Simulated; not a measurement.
**Response to strain in KZnF3**

Base system: KZnF3 in the cubic perovskite structure (space group Pm-3m, No. 221; a = 4.1275 Å).

Strains are applied to the cell and any free atomic positions relax.

All numbers come from PBE (PAW; 420 eV plane waves; without spin-orbit coupling).

Notes on the quantities. energy relative to the base: free energy F.

| case | width of the top valence band | smallest direct gap | energy relative to the base | band gap | volume per atom |
|---|---|---|---|---|---|
| base | 1.51 eV | 5.22 eV | 0 meV/atom | 3.71 eV | 14.06 Å³ |
| isotropic strain +0.60 % | 1.42 eV | 5.08 eV | +1.0 meV/atom | 3.67 eV | 14.32 Å³ |
| isotropic strain +1.20 % | 1.33 eV | 4.94 eV | +3.8 meV/atom | 3.62 eV | 14.58 Å³ |
| isotropic strain +1.80 % | 1.24 eV | 4.81 eV | +8.3 meV/atom | 3.57 eV | 14.84 Å³ |
| isotropic strain +2.40 % | 1.16 eV | 4.68 eV | +15 meV/atom | 3.53 eV | 15.10 Å³ |
| isotropic strain +3.00 % | 1.09 eV | 4.55 eV | +22 meV/atom | 3.48 eV | 15.37 Å³ |

Whether these cells are dynamically stable was not tested. Many cubic perovskites are stable only at high temperature; tilts and polar distortions were not tested.
